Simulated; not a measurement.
Starting structure for the (100) surface of bcc W in its 1x1 cell (the real clean face reconstructs), outermost plane spacing 1.59 Å in the ideal cut.

```
CELL_PARAMETERS angstrom
      3.18429     0.00000     0.00000
      0.00000     3.18429     0.00000
      0.00000     0.00000    32.00000
ATOMIC_POSITIONS crystal
  W  0.50000 0.50000 0.25123
  W  0.00000 0.00000 0.30098
  W  0.50000 0.50000 0.35074
  W  0.00000 0.00000 0.40049
  W  0.50000 0.50000 0.45025
  W  0.00000 0.00000 0.50000
  W  0.50000 0.50000 0.54975
  W  0.00000 0.00000 0.59951
  W  0.50000 0.50000 0.64926
  W  0.00000 0.00000 0.69902
  W  0.50000 0.50000 0.74877
```

Calculation: PBE (plane waves to 420 eV, PAW).

Slab: 11 atoms, 15.9 Å thick at the start; k 12x12x1, smearing 0.1 eV, dipole-corrected; all atoms relaxed; held to the start's symmetry, so lower structures may exist; no spin, no spin-orbit, no U.

Q: Which atoms move most when this structure relaxes, how far, and what energy is gained?

A: the energy falls by 0.35 eV. Moves over a fifth of the largest (Å, atoms counted from 1):

```csv
atom,Δx,Δy,Δz
W1,0.00,0.00,0.17
W11,0.00,0.00,-0.17
```

Path of the relaxation:

```json
[
 {"step": "1", "E − E_final (eV)": "0.348", "largest force component (eV/Å)": "1.691"},
 {"step": "2", "E − E_final (eV)": "0.253", "largest force component (eV/Å)": "1.808"},
 {"step": "3", "E − E_final (eV)": "0.023", "largest force component (eV/Å)": "0.201"},
 {"step": "4", "E − E_final (eV)": "0.002", "largest force component (eV/Å)": "0.138"},
 {"step": "5", "E − E_final (eV)": "0.000", "largest force component (eV/Å)": "0.010"},
 {"step": "6", "E − E_final (eV)": "0.000", "largest force component (eV/Å)": "0.010"}
]
```
